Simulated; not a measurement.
Bond-angle distributions (per cent of the angles at each element, bins of 10°) of a relaxed model of amorphous germanium telluride (Ge30Te30) at 5.80 g/cm³. The numbers are results of PBE-D3(BJ), scalar-relativistic without spin-orbit coupling, PAW (unnamed code default set, large-core Te) (plane waves to 420 eV), not measurements.

A CHGNet melt-quench gave the starting glass, which DFT then relaxed. The hot cell started wider than the set density and was brought back towards it in steps. It is the lowest in DFT energy of 4 quenches. It is a model cell: composition and starting density were chosen by hand, and all elements were melted together. The geometry includes D3(BJ) dispersion. Its density started from a set value of 5.70 and ended at 5.80 g/cm³. The quench (nominally 13 K/ps over its main leg) was far faster than any real one, so the model tends to hold more defects than a real film. A cell of this size samples the disorder only roughly. Volume and shape were free in the relaxation. On a 2×2×2 Γ-centred mesh force components of up to 0.21 eV/Å stay, since the relaxation ran on one k-point at (1/4, 1/4, 1/4).

Neighbours within Ge-Ge 2.85 Å, Ge-Te 3.18 Å, Te-Te 3.31 Å count as bonded.

| angle (°) | at Ge | at Te |
|---|---|---|
| 50-60 | 1 | 3 |
| 60-70 | 4 | 3 |
| 70-80 | 3 | 10 |
| 80-90 | 24 | 25 |
| 90-100 | 30 | 26 |
| 100-110 | 15 | 11 |
| 110-120 | 8 | 8 |
| 120-130 | 3 | 6 |
| 130-140 | 3 | 0 |
| 140-150 | 2 | 3 |
| 150-160 | 2 | 3 |
| 160-170 | 2 | 1 |
| 170-180 | 3 | 1 |

They go with these counts of neighbours within the cut-offs, cation contacts included: Ge mean 3.8, most often 4; Te mean 3.2, most often 3.
